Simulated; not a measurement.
## CdGeAs2: pressure series

The reference is CdGeAs2 in the chalcopyrite structure (space group I-42d, No. 122; a = 5.9420 Å, c = 11.3119 Å).

Cell and atoms are relaxed at each pressure.

Method: DFT with PBEsol, PAW potentials and a 420 eV plane-wave cutoff, no SOC.

Notes on the quantities. band gap: uncertain: the edges found look like a band crossing or inverted bands; the base alone.

```csv
case,band gap,density
base,0.13 eV,5.57 g/cm³
pressure −2 GPa,0.12 eV,5.37 g/cm³
pressure 4.5 GPa,zero,5.94 g/cm³
pressure 22.5 GPa,zero,8.45 g/cm³
pressure 30 GPa,zero,8.80 g/cm³
```

A case with no gap was solved on a k-mesh chosen for an insulator, which is coarse for it. From pressure 22.5 GPa on, the axis ratios lie over 15 % from the base's, so the cell there is far from its starting form. Load acts through the strain it causes; cell and atoms are relaxed under it. No phonon test of stability was made. No other phases were tried under pressure. The final runs are not spin-polarised. Gaps under 0.05 eV, about the width of the smearing, are given as zero. The zero or small gap of CdGeAs2 can change with the level of theory.
